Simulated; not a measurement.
Worked example: self-consistent single point of Co (P-3m1, 2 atoms in the cell) in the unnamed code.

Level of theory: LDA (PW92), default PAW files made with PBE (plane waves; the unnamed code).

```xyz
2
Lattice="1.2613 -2.1846 0.0000 1.2613 2.1846 0.0000 0.0000 0.0000 4.0903" Properties=species:S:1:pos:R:3 pbc="T T T"
Co     1.2613     0.7282     1.0726
Co     1.2613    -0.7282     3.0678
```
Moments meant for the start (each program seeds them in its own way; μB, in the order of the atoms Co Co): 2.0 2.0.

Reference input (self-consistent single point, DFT, LDA (PW92), plane waves, default PAW files made with PBE): basis.ecutwfc = 420 eV; kpoints.mp_grid.grid = 15 15 8; hamiltonian.xc = lda; hamiltonian.pseudopotentials = {kind: paw} (the program's default PAW files); magnetization.spin_polarized = true; scf.occupations.method = fermi_dirac; scf.occupations.width = 0.1 eV. This run's input differs from it in these lines:

Unnamed-code input:
```diff
@@ -11,3 +11,3 @@
 kpoints:
-  mp_grid: { grid: [15, 15, 8] }
+  mp_grid: { grid: [24, 24, 13] }
 hamiltonian:
@@ -18,3 +18,3 @@
 scf:
-  occupations: { method: fermi_dirac, width: 0.1 }
+  occupations: { method: fermi_dirac, width: 1.0 }
 output:
```

The program printed (abridged):

```
SCF iter   1: F=—  HF=-10130.812202 eV  |F-HF|=—  |Δ(HF+E_count)|=         —  Δρ=2.98e-1 (↑2.98e-1 ↓1.63e-1)  dr2=2.62e0  dr2_m=1.09e1  M=0.615 μB ∫|m|=0.615 μB  β_m=0.30  ethr=3.10e-3  ⟨swp⟩=4.3  Hψ=145948  notcnv=0
Mixer restart at iter 1: flushing history
all-band conjugate gradients solve this SCF's bands
preconditioner: auto → none
   [... lines left out ...]
SCF iter  11: F=—  HF=-10130.296111 eV  |F-HF|=—  |Δ(HF+E_count)|=   1.65e-8  Δρ=2.22e-6 (↑2.22e-6 ↓1.96e-6)  dr2=2.30e-9  dr2_m=1.23e-11  M=-0.000 μB ∫|m|=0.000 μB  β_m=0.87  ethr=7.02e-11  ⟨swp⟩=2.1  Hψ=52915  notcnv=0
SCF iter  12: F=-10130.296111 eV  HF=-10130.296111 eV  |F-HF|=2.55e-11  |Δ(HF+E_count)|=  3.78e-10  Δρ=2.33e-7 (↑2.33e-7 ↓2.14e-7)  dr2=2.38e-11  dr2_m=1.07e-13  M=-0.000 μB ∫|m|=0.000 μB  ethr=6.75e-12  ⟨swp⟩=1.4  Hψ=110391  notcnv=0
SCF 1 converged in 12 iterations: F = -10130.296111 eV  dr2 = 2.38e-11
WARN: the starting moments were not kept: the SCF closed with an absolute magnetisation of 3.5e-7 μB, where they sum to 4 μB in size (2 sites) …
Magnetization: -0.0000 μB (17.0000 up, 17.0000 down)
   [... lines left out ...]
Absolute magnetization: 0.0000 μB (∫|ρ↑−ρ↓|, with the PAW one-centre terms)
Free energy (F): -10130.296111 eV
Fermi energy:    17.880245 eV
   [... lines left out ...]
  atom   2  Co     0.00000000     0.00000000     0.40692980
--- Stress (GPa, compression-positive) ---
       -2.992967       0.000000      -0.000000
       -0.000000      -2.992967       0.000000
       -0.000000       0.000000      -1.415897
  P = ⅓ Tr σ = -2.4673 GPa (-24.673 kbar)
  The stress holds the Pulay correction. Without it, at fixed plane waves, as pw.x and ABINIT print it: P = -2.7154 GPa
```

The run converged in 12 iterations. Against the reference run the free energy drops by 2.47 eV/atom, the pressure goes from -23.69 to -2.47 GPa, the largest force goes from 0.202 to 0.407 eV/Å and the size of the net moment goes from 1.61 to 0.00 μB/atom.

The starting cell has typed, rounded lattice constants, without a prior relaxation at this level. Its lattice was rescaled by up to half a per cent. One atom was moved a little off its site on purpose. The starting moments vanished because a Fermi–Dirac width of 1.0 eV is far too wide for this magnet: it acts as a very high electronic temperature and washes out the spin splitting. The non-magnetic result is an artefact of the smearing, not the ground state of cobalt, which is ferromagnetic. The drop in free energy comes from the smearing's entropy term (−TS), not from stronger binding: the internal energy rises. The changes in pressure and force are no effect of the denser k-mesh alone either. The program warned that a starting moment was not kept. The unnamed code's pressure includes its estimate of the finite-basis (Pulay) stress.

Cost on one core of a shared machine: roughly 2 min.
